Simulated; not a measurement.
Consider a 16-atom cell of (Si,Sn) started in the hexagonal diamond (lonsdaleite) structure, site fractions Si 0.875, Sn 0.125, short-range order -0.14 among the nearest mixed sites of the first mixed sublattice (0 is random, a negative value favours unlike neighbours), space group Cm at the end. Its start:

```xyz
16
Lattice="-3.9620 -0.0010 -6.5435 3.9620 -0.0010 -6.5435 3.9620 -6.8629 -0.0011" Properties=species:S:1:pos:R:3 pbc="T T T"
Sn     1.9810    -1.1753    -6.1069
Si    -1.9810    -1.1591    -6.1460
Si     3.9445    -4.5542    -6.1251
Si     0.0175    -4.5542    -6.1251
Si    -0.1211    -2.3617    -7.0186
Si     4.0831    -2.3617    -7.0186
Si     1.9810    -5.7148    -6.9482
Si     5.9430    -5.5745    -6.8526
Si    -0.0010    -2.3030    -9.4052
Si     0.0010    -2.3019    -2.8617
Si     1.9810    -5.7028    -9.3846
Sn     1.9810    -5.7145    -2.8785
Si     1.9810    -1.1434    -3.5236
Si     1.9810    -1.2892   -10.2799
Si     4.0853    -4.5043    -3.7434
Si     3.8387    -4.5054   -10.2869
```

The mixing enthalpy is taken against the end members in the hexagonal diamond (lonsdaleite) type (which need not be the stable form of every end member), relaxed in the same cell and mesh.

Levels used, each named beside its values: PBE (plane waves to 420 eV, PAW); PBE with spin-orbit coupling (plane waves to 420 eV, PAW); HSE06 (plane waves to 420 eV, PAW). Geometries and values that name no level are of the first. Values not marked SOC have no spin–orbit coupling. Its k-point mesh 4×4×4, Fermi–Dirac width 0.01 eV. HSE06 ran on meshes of its own (3×3×3); its edges and gaps are taken over the mesh and over extra points off it, mostly where PBE has its edges.

```
end member  weight  volume per atom (Å³)
----------  ------  --------------------
Si           0.875                 20.44
Sn           0.125                 36.79
```

Predict the alloy's volume, bond lengths, mixing enthalpy and gap.

The volume per atom is 22.09 Å³ and the Si–Si bonds (within 1.22 times the sum of covalent radii) is 2.390 Å on average, from 2.347 to 2.442 (24). The Si–Sn bonds (within 1.22 times the sum of covalent radii) comes out as 2.558 Å on average, from 2.542 to 2.570 (8), the mixing enthalpy per site of the mixed sublattice comes out as 74 meV and the departure of the mean lattice parameter from Vegard's line comes out as under 0.15 %, inside the noise of the relaxations. The PBE gap over the mesh and listed points off it comes out as 0.15 eV and the HSE06 gap (3×3×3 mesh) comes out as 0.67 eV. The PBE+SOC gap over the mesh and listed points off it comes out as 0.11 eV.
